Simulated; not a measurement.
Model: cubic HfO2(111), 2x2 cell, 3 O-Hf-O trilayers, lowest trilayer fixed; cell 7.2 x 7.2 Å at 60°; three cation sites carry F and three O sites H, as after HF; about 8 Å thick over the host's atoms, 12 atoms held. Calculation: PBE-D3(BJ) (plane waves to 420 eV, PAW). k mesh 2 x 2 x 1. The slab states were run without spin polarisation. No spin-orbit coupling. Slab thickness, cell and mesh are as stated and are not converged limits. No zero-point or entropy terms are included. Each state was relaxed from one prepared geometry.

One SiCl4 a cell is brought to cubic HfO2(111) with three F and three H. Relaxed result near the molecule:

```
atom    x (Å)  y (Å)   z (Å)
------  -----  -----  ------
F(37)   5.402  9.045   9.826
H(39)   1.784  6.945   9.715
H(40)   3.309  4.313   9.745
Si(a0)  4.367  5.405  12.900
Cl(a1)  3.134  3.856  12.420
Cl(a2)  6.306  4.798  12.895
Cl(a3)  3.882  6.126  14.741
Cl(a4)  4.105  6.888  11.522
```

**Question.** What is the adsorption energy against the free SiCl4 and the slab before, and how much of it is dispersion?

**Answer.** -0.57 eV (negative: bound); the D3 term gives -0.56 eV of it. Its closest contacts to the rest of the cell: Cl(a1)...H(40) 2.72 Å, Cl(a4)...H(39) 2.94 Å, Cl(a4)...F(37) 3.04 Å.

The cubic phase is not the stable one at low temperature (that is monoclinic); the slab is cut from it, its cell and bottom layer are held, and the free layers may rumple.
